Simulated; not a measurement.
MgTe, response to strain

The reference is MgTe in the wurtzite structure (space group P6_3mc, No. 186; a = 4.609 Å, c = 7.500 Å). Axes: x lies along a and z along c of the hexagonal cell.

Strains are applied to the cell and any free atomic positions relax.

The values are results of Kohn–Sham DFT with the PBE functional, run with PAW and 420 eV plane waves, spin-orbit coupling left out, not measurements.

Candidates:
(a) uniaxial strain ε_zz = +1.20 %
(b) uniaxial strain ε_zz = +1.80 %
(c) uniaxial strain ε_zz = +0.60 %
(d) uniaxial strain ε_zz = +2.40 %

Notes on the quantities. energy relative to the base: free energy F.

### Question
Order them by energy relative to the base, lowest first.

### Answer
(c) uniaxial strain ε_zz = +0.60 % (+0.2 meV/atom), (a) uniaxial strain ε_zz = +1.20 % (+0.9 meV/atom), (b) uniaxial strain ε_zz = +1.80 % (+1.9 meV/atom), (d) uniaxial strain ε_zz = +2.40 % (+3.4 meV/atom)

No phonon test of stability was made.
